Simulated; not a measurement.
The structure below was relaxed with PBEsol, no spin-orbit coupling.

Space group I-42d (No. 122); a = 6.614 Å, b = 6.614 Å, c = 6.792 Å, α = 90.00°, β = 90.00°, γ = 90.00°

```csv
atom,site,symmetry,x,y,z
Si,4a,-4..,0.0000,0.0000,0.0000
Ga,4b,-4..,0.0000,0.0000,0.5000
S,8d,.2.,0.2500,0.2979,0.3750
```

### Question
Write out a cell with all atoms.

### Answer
```xyz
16
Lattice="6.6144 0.0000 0.0000 0.0000 6.6144 0.0000 0.0000 0.0000 6.7918" Properties=species:S:1:pos:R:3 pbc="T T T"
Si     0.0000     3.3072     1.6980
Si     0.0000     0.0000     0.0000
Ga     3.3072     0.0000     1.6980
Ga     0.0000     0.0000     3.3959
S      1.6536     1.3365     5.9428
S      1.6536     1.9707     2.5469
S      1.9707     4.9608     4.2449
S      1.3365     4.9608     0.8490
Si     3.3072     0.0000     5.0939
Si     3.3072     3.3072     3.3959
Ga     0.0000     3.3072     5.0939
Ga     3.3072     3.3072     0.0000
S      4.9608     4.6437     2.5469
S      4.9608     5.2779     5.9428
S      5.2779     1.6536     0.8490
S      4.6437     1.6536     4.2449
```
This is the conventional cell.

Stability against distortions to lower symmetry was not tested. The final runs are not spin-polarised. The cell is GaAgS2, after this change: Ag → Si; the result is a hypothetical phase, not in the database extracts checked. GaSiS2 changed shape or symmetry markedly on relaxing and may have left the parent's structure type.
